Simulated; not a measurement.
Terminations of the (111) surface of germanium (Ge plane on top), measured from the surface 'H on every top atom'. Atoms come from or go to: As: rhombohedral As, Au: fcc Au, Bi: rhombohedral Bi, Cl: ½ Cl2(g), F: ½ F2(g), Ga: alpha gallium, Ge: germanium, H: ½ H2(g), Pb: fcc Pb, Sb: rhombohedral Sb, Si: silicon, Sn: beta tin. ΔE is the energy of forming the row's surface from that one (negative: more stable at these reservoirs); the vacuum level's shift is aligned on the shared bottom. No zero-point or thermal terms. These are constructed structures in small cells; real faces may alloy, dewet or reconstruct in larger ones, and not all known structures of the face are among them. Slabs of about 13 Å, Fermi-Dirac smearing of 0.025 eV. Bottom of the slabs: H caps. Relaxed from the named starts with such symmetry as they have, on meshes of like density; energies extrapolated to zero smearing; spin only where a row says so; no spin-orbit coupling, no U. Brackets mark spin-polarised runs, whose order is one that fits the cell. Where a second, spin-polarised start was run, the lower counts. A dash marks a value that is undefined for that row (no clear gap, or no work function of a gapped slab) or was not read reliably on its mesh.

These are PBE (plane waves to 420 eV, PAW) values and carry that method's errors.

| surface | atoms added per 1x1 | ΔE per 1x1 (eV) | shift of the vacuum level (eV) | work function (eV) |
|---|---|---|---|---|
| (√3x√3)R30° Sn adatom at T4 [spin start, no net moment] | -1 H, +0.333 Sn | 0.38 | -0.26 | 4.07 |
| (√3x√3)R30° Si adatom at T4 [spin start, no net moment] | -1 H, +0.333 Si | 0.71 | 0.06 | 4.24 |
| Cl on every top atom | +1 Cl, -1 H | -1.39 | 1.67 | – |
| full Sb adlayer on top sites | -1 H, +1 Sb | 0.59 | 0.10 | – |
| full As adlayer on top sites [spin start, no net moment] | +1 As, -1 H | 1.15 | 0.74 | 5.14 |
| (√3x√3)R30° Pb adatom at T4 [spin start, no net moment] | -1 H, +0.333 Pb | 0.38 | -0.57 | 3.80 |
| (√3x√3)R30° Bi adatom at H3 | +0.333 Bi, -1 H | 0.49 | -0.42 | – |
| (√3x√3)R30° Ge adatom at H3 [spin start, no net moment] | +0.333 Ge, -1 H | 0.66 | -0.19 | 4.15 |
| (√3x√3)R30° Ga adatom at T4 | +0.333 Ga, -1 H | … | -0.13 | 4.21 |
| H on every top atom | none | 0.00 | 0.00 | – |
| F on every top atom | +1 F, -1 H | … | 2.79 | – |
| (√3x√3)R30° Au adatom at T4 | +0.333 Au, -1 H | … | 0.33 | 4.82 |

Question: What belongs in the gaps?

Answer: 
- (√3x√3)R30° Ga adatom at T4, ΔE per 1x1 (eV): 0.41
- F on every top atom, ΔE per 1x1 (eV): -2.96
- (√3x√3)R30° Au adatom at T4, ΔE per 1x1 (eV): 0.81
